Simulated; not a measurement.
Band gap of cubic perovskite LaAlO3 (cubic high-temperature phase) at several levels of theory

No measured gap is given here.

```csv
level (code),value (eV),cell (Å³/atom)
LDA,3.41,11.06
PBE,3.50,11.06
PBE-D4,3.54,10.85
r²SCAN+SOC,3.97 (indirect),11.06
Hartree–Fock,13.02,11.06
```

Computed values are for a static lattice. Spin–orbit coupling is included only where a level's name says +SOC; with heavier elements it mostly lowers gaps and can invert bands.  PBE-D4: the gap is read on the k mesh or supercell of the run alone and can be too large. PBE-D4: the relaxation could not lower the start's symmetry, so the cell can be a saddle point above a distorted one. Values are at the measured cell; PBE-D4 at the level's own relaxed cell. Cutoffs and k meshes differ between the levels. The program's density-functional and Hartree–Fock values are scalar-relativistic unless marked +SOC, with PAW data made under PBE.

The program is a quantum-chemistry and plane-wave code.
